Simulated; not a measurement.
Candidates (primitive cells; geometry: relaxed with this functional, without spin-orbit coupling):
A. Ca (Fm-3m), a = b = c = 3.856 Å, α = β = γ = 60.00°
B. Rh (Fm-3m), a = 2.6726 Å, b = 2.6726 Å, c = 2.6726 Å, α = 60.00°, β = 60.00°, γ = 60.00°
C. Al (Fm-3m), a = b = c = 2.8360 Å, α = β = γ = 60.00°
D. Cu (Fm-3m), a = 2.5205 Å, b = 2.5205 Å, c = 2.5205 Å, α = 60.00°, β = 60.00°, γ = 60.00°

Q: Order them by resistivity at 300 K (highest first) at the level PBEsol, DFPT electron-phonon coupling, linearised Boltzmann equation.

A: A (9.7 μΩ·cm), B (4.3 μΩ·cm), C (2.3 μΩ·cm), D (1.66 μΩ·cm)

Metals; harmonic phonons alone scatter; means over directions. Halving the electron mesh moves these values by up to 7 %; q meshes are mostly untested. Some of the runs warned that the eigensolver left states short of its tolerance. Spin-orbit coupling is left out. Calcium's value is far too high: in measurements it conducts better than rhodium, so the order of these two is this calculation's, not nature's.
